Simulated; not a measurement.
Step by step: formation energy of BeS (wurtzite, P6₃mc) from the elements

This concerns the formation energy of BeS (wurtzite, P6₃mc) from the elements. Reaction: S (Fddd) + Be (hcp) → BeS (wurtzite). A negative value means that the right-hand side lies lower. The value is per atom of the solid.

BeS (wurtzite, P6₃mc), 4 atoms in the cell; this is a structure built by hand that this text hasn't matched to a measured one. Conventional cell: a = b = 3.3958 Å, c = 5.6017 Å, α = β = 90.00°, γ = 120.00°.

Setting: static, neutral cells (PAW) whose structures rest at the PBE+D3(BJ) level. The program runs with its default PAW set. Other levels take these structures. The lattices are those relaxed with PBE+D3(BJ), so at other levels the solids can be strained, which adds to the spread. Larger cells are relaxed from a start prepared with the learned potential CHGNet, on a coarser mesh till forces fall under 0.03 eV/Å, which some starts already meet. A dispersion term (D3(BJ), or D4 for r2SCAN) was computed beside these levels and is taken off wherever the name lacks it.

Total energies of the cells in eV, at zero smearing width. They compare only within one column; the weights balance every element.

```csv
cell,atoms,weight,r2SCAN,LDA
BeS (wurtzite),4,+16,-2003.14253,-1920.01059
S (Fddd),32,−1,-28985.86311,-27823.41661
Be (hcp),2,−16,-186.65115,-176.46906
```

r2SCAN: 16 × (-2003.14253) − (-28985.86311) − 16 × (-186.65115) = -77.999 eV; dividing by 64 atoms gives -1.22 eV/atom.

LDA: 16 × (-1920.01059) − (-27823.41661) − 16 × (-176.46906) = -73.248 eV; dividing by 64 atoms gives -1.14 eV/atom.

What follows from the r2SCAN value: A formula unit of BeS has 2 atoms, so it forms with -1.2187 × 2 = -2.437 eV, or -235.1 kJ/mol at 96.485 kJ/mol per eV.
